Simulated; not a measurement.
ZrSi2 under a change: pressure −1 GPa

Take ZrSi$_{2}$ (space group Cmcm, No. 63; a = 3.6746 Å, b = 14.5674 Å, c = 3.6561 Å) as the base.

Perturbation: hydrostatic tension (pressure −1 GPa).

Method: PBEsol (plane waves to 420 eV, PAW, no spin-orbit coupling). Γ-centred 13×13×13 mesh, Fermi–Dirac width 0.05 eV.

```csv
quantity,base,changed,shift
volume per atom,16.31 Å³,16.43 Å³,+0.125 Å³
density,5.00 g/cm³,4.96 g/cm³,-0.04 g/cm³
shortest interatomic distance,2.412 Å,2.415 Å,+0.003 Å
enthalpy H = E + PV relative to the base's energy,–,-0.10 eV/atom,–
band gap,zero,zero,–
```

Cost of the whole job for the changed cell (relaxation, final SCF and bands): very roughly 6 core-minutes.

Load acts through the strain it causes; cell and atoms are relaxed under it. Stability against distortions was not tested. The final runs are not spin-polarised.

The program is an electronic-structure code.
